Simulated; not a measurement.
# Pd, response to strain

Start from Pd in the fcc (Cu type) structure (space group Fm-3m, No. 225; relaxed with 0.1 eV smearing).

```xyz
1
Lattice="0.0000 1.9727 1.9727 1.9727 0.0000 1.9727 1.9727 1.9727 0.0000" Properties=species:S:1:pos:R:3 pbc="T T T"
Pd     0.0000     0.0000     0.0000
```

Cartesian axes are those of the cell as printed.

Strains are applied to the cell and any free atomic positions relax.

Method: PBE, spin-orbit coupling left out.

Notes on the quantities. energy relative to the base: free energy F.

```json
[
 {"uniaxial strain ε_zz (%)": "-3", "energy relative to the base (meV/atom)": "9.3"},
 {"uniaxial strain ε_zz (%)": "-2.5", "energy relative to the base (meV/atom)": "6.4"},
 {"uniaxial strain ε_zz (%)": "-2", "energy relative to the base (meV/atom)": "4.0"},
 {"uniaxial strain ε_zz (%)": "-1.5", "energy relative to the base (meV/atom)": "2.2"},
 {"uniaxial strain ε_zz (%)": "-1", "energy relative to the base (meV/atom)": "?"},
 {"uniaxial strain ε_zz (%)": "-0.5", "energy relative to the base (meV/atom)": "0.2"},
 {"uniaxial strain ε_zz (%)": "0", "energy relative to the base (meV/atom)": "0.0"}
]
```

Problem. Fit ΔE = Aε² + Bε³ (ε in %) to the rows shown and predict the withheld row.

Solution. Least squares on the printed values gives A = 0.935 and B = -0.033 meV/atom (largest residual 0.0 meV/atom); this predicts 1.0 meV/atom, and the run gives 1.0 meV/atom, in agreement.

Stability against distortions was not tested. All final runs are without spin polarisation.
